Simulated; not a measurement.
Unnamed-code run on a (100) slab of MgSe (cut from a parent of space group no. 225; 8 atoms in the cell): self-consistent single point

Method of the run: PBE, PAW files (plane waves; the unnamed code).

Input:

Unnamed-code input:
```yaml
# MgSe
crystal:
  lattice:
    - [3.88010700, 0.00000000, 0.00000000]
    - [-3.88010700, 3.88010700, 0.00000000]
    - [0.00000000, 0.00000000, 22.23090200]
  atoms:
    - { symbol: Mg, position_ang: [0.00000000, 0.00000000, 9.74360427] }
    - { symbol: Mg, position_ang: [-1.94005350, 1.94005350, 6.99999973] }
    - { symbol: Mg, position_ang: [0.00000000, 0.00000000, 15.23090227] }
    - { symbol: Mg, position_ang: [-1.94005350, 1.94005350, 12.48729773] }
    - { symbol: Se, position_ang: [0.00000000, 0.00000000, 6.99999973] }
    - { symbol: Se, position_ang: [-1.94005350, 1.94005350, 9.74360427] }
    - { symbol: Se, position_ang: [0.00000000, 0.00000000, 12.48729773] }
    - { symbol: Se, position_ang: [-1.94005350, 1.94005350, 15.23090227] }
basis:
  ecutwfc: 420.0
kpoints:
  mp_grid:
    grid: [7, 7, 1]
hamiltonian:
  xc: pbe
  pseudopotentials:
    paw: { folder: ./paw }
    kind: paw
scf:
  occupations:
    method: fermi_dirac
    width: 0.02
output:
  forces: true
  eigenvalues: true
  stress: true
```

Output, abridged:

```
WARN dft: RAYON_NUM_THREADS=1 ignored (pool sized by the plan → 1); use --threads N
Pseudopotentials: kind: paw
Pseudopotential: Mg, paw, valence charge 10
Pseudopotential: Se, paw, valence charge 16
Crystal: 8 atoms, lattice volume = 334.691 Å³
Basis set: ecut = 420 eV, 6579 PW (Γ), exchange–correlation on 54×80×300 points (8 copies of the dense FFT grid, shifted against one another)
Bands: 63, of which v1, the nominal top of the filled ones, is band 52 counted from 1 (51 counted from 0)
Symmetry: 16 space group operations
Space group: P4/nmm (ITA 129), of the structure as read, at distance tolerance 6.9e-5 Å
k-points: 10 of 49
Initial density: superposition of atomic densities (neutral atoms: chi_scale 0, normalization atom)
Initial wavefunctions: pseudopotential atomic-orbital guess
Eigensolver: davidson
Functional: x = pbe(κ = 0.804, μ = 0.2195149727645171), c = pbe(β = 0.06672455060314922)
SCF iter   1: F=—  HF=-29582.399705 eV  |F-HF|=—  |Δ(HF+E_count)|=         —  Δρ=2.58e-2  dr2=5.30e0  ethr=3.10e-3  ⟨swp⟩=8.9  Hψ=2732  notcnv=0  defer=1
all-band conjugate gradients solve this SCF's bands
preconditioner: auto → Resta (q_TF=auto, 2.245 Å⁻¹)
SCF iter   2: F=—  HF=-29580.897555 eV  |F-HF|=—  |Δ(HF+E_count)|=    1.50e0  Δρ=1.11e-2  dr2=7.27e-1  ethr=3.10e-3  ⟨swp⟩=2.9  Hψ=973  notcnv=0  defer=44
SCF iter   3: F=—  HF=-29580.748885 eV  |F-HF|=—  |Δ(HF+E_count)|=   1.49e-1  Δρ=3.94e-3  dr2=7.94e-2  ethr=6.99e-4  ⟨swp⟩=3.4  Hψ=1014  notcnv=0  defer=44
SCF iter   4: F=—  HF=-29580.751778 eV  |F-HF|=—  |Δ(HF+E_count)|=   2.89e-3  Δρ=1.42e-3  dr2=1.26e-2  ethr=7.64e-5  ⟨swp⟩=3.6  Hψ=834  notcnv=0  defer=44
SCF iter   5: F=—  HF=-29580.753593 eV  |F-HF|=—  |Δ(HF+E_count)|=   1.82e-3  Δρ=3.74e-4  dr2=2.44e-3  ethr=1.21e-5  ⟨swp⟩=3.4  Hψ=869  notcnv=0  defer=46
SCF iter   6: F=—  HF=-29580.753210 eV  |F-HF|=—  |Δ(HF+E_count)|=   3.84e-4  Δρ=1.09e-4  dr2=4.80e-5  ethr=2.35e-6  ⟨swp⟩=2.6  Hψ=1180  notcnv=0  defer=46
SCF iter   7: F=—  HF=-29580.753433 eV  |F-HF|=—  |Δ(HF+E_count)|=   2.23e-4  Δρ=2.62e-5  dr2=3.94e-6  ethr=4.62e-8  ⟨swp⟩=2.0  Hψ=746  notcnv=0  defer=46
SCF iter   8: F=—  HF=-29580.753435 eV  |F-HF|=—  |Δ(HF+E_count)|=   2.21e-6  Δρ=5.59e-6  dr2=1.91e-7  ethr=3.79e-9  ⟨swp⟩=2.0  Hψ=1063  notcnv=0  defer=46
SCF iter   9: F=-29580.753435 eV  HF=-29580.753435 eV  |F-HF|=2.47e-8  |Δ(HF+E_count)|=   1.15e-7  Δρ=1.85e-6  dr2=2.55e-8  ethr=9.62e-11  ⟨swp⟩=17.5  Hψ=3592  notcnv=0
SCF 1 converged in 9 iterations: F = -29580.753435 eV  dr2 = 2.55e-8
SCF converged after 9 iterations
Free energy (F): -29580.753435 eV
Harris-Foulkes:  -29580.753435 eV  (|F-HF|=2.47e-8)
Internal energy: -29580.753435 eV  (E = F + TS)
E sigma→0 (E₀):  -29580.753435 eV
Fermi energy:    2.140692 eV
--- Per-component energies (eV) ---
  E_band       = -3476.815584
  E_kinetic    = 728.196467
  E_local      = -81553.298801  (includes V_loc(G=0)·N_el)
  E_nonlocal   = -638.963209
  E_hartree    = 39711.660893
  E_xc         = -449.897927
  E_vxc        = -502.882703  (∫ρ·V_xc dr)
  E_paw        = -9727.368219  (= ΣΔE_a)
  E_vpaw       = -933.159375  (= ΣTr[D̂ρ^β])
  E_aug_tail   = -0.002149  (compensation charges beyond the density's cutoff)
  E_ewald      = 22348.919509
  E_smearing   = -0.000000  (= −TS)
  E_closure    = -0.000000  (closes the sum)
  Σ components = -29580.753435   (vs F -29580.753435, Δ=0.00e0)
--- Forces (eV/Å), atoms counted from 1 ---
  atom   1  Mg     0.00000000     0.00000000    -0.08135662
  atom   2  Mg    -0.00000000     0.00000000     0.56023096
  atom   3  Mg     0.00000000     0.00000000    -0.56023096
  atom   4  Mg    -0.00000000     0.00000000     0.08135662
  atom   5  Se    -0.00000000     0.00000000    -0.51967927
  atom   6  Se     0.00000000     0.00000000    -0.04065532
  atom   7  Se     0.00000000     0.00000000     0.04065532
  atom   8  Se     0.00000000     0.00000000     0.51967927
  max |Σ_I F_I| component: 2.83e-27 eV/Å
--- Stress (GPa, compression-positive) ---
       -0.838407       0.000000       0.000000
        0.000000      -0.838407      -0.000000
        0.000000      -0.000000       0.000744
  P = ⅓ Tr σ = -0.5587 GPa (-5.587 kbar)
  The stress holds the Pulay correction. Without it, at fixed plane waves, as pw.x and ABINIT print it: P = -0.5627 GPa
--- Band table (eV; the first three rows and the last of 10) ---
  k-point 0: bands = ["-74.5634", "-74.5634", "-73.9551", "-73.9551", "-44.9533", "-44.9533", "-44.9478", "-44.9478", "-44.9215", "-44.9215", "-44.9215", "-44.9215", "-44.9168", "-44.9168", "-44.8536", "-44.8535", "-44.8485", "-44.8483", "-44.8462", [...]
  k-point 1: bands = ["-74.5634", "-74.5634", "-73.9551", "-73.9551", "-44.9534", "-44.9534", "-44.9477", "-44.9477", "-44.9215", "-44.9215", "-44.9215", "-44.9215", "-44.9168", "-44.9168", "-44.8536", "-44.8535", "-44.8485", "-44.8484", "-44.8462", [...]
  k-point 2: bands = ["-74.5634", "-74.5634", "-73.9551", "-73.9550", "-44.9535", "-44.9535", "-44.9476", "-44.9476", "-44.9215", "-44.9215", "-44.9215", "-44.9215", "-44.9168", "-44.9168", "-44.8536", "-44.8535", "-44.8486", "-44.8485", "-44.8462", [...]
  k-point 9: bands = ["-74.5633", "-74.5633", "-73.9550", "-73.9550", "-44.9535", "-44.9535", "-44.9471", "-44.9471", "-44.9216", "-44.9216", "-44.9216", "-44.9216", "-44.9166", "-44.9166", "-44.8534", "-44.8534", "-44.8486", "-44.8486", "-44.8464", [...]
```

The run converged in 9 iterations.

The starting cell has typed, rounded lattice constants, without a prior relaxation at this level. The slab is cut from that crystal, and its faces are unrelaxed. Its lattice was rescaled by up to half a per cent. Spin polarisation is off, though cut faces can carry moments; a gap of a slab can lie between surface states. The gap on this 7×7×1 mesh is 1.99 eV. Another mesh or the band path of this cell gives a smaller one, so the gap is not converged in the mesh.
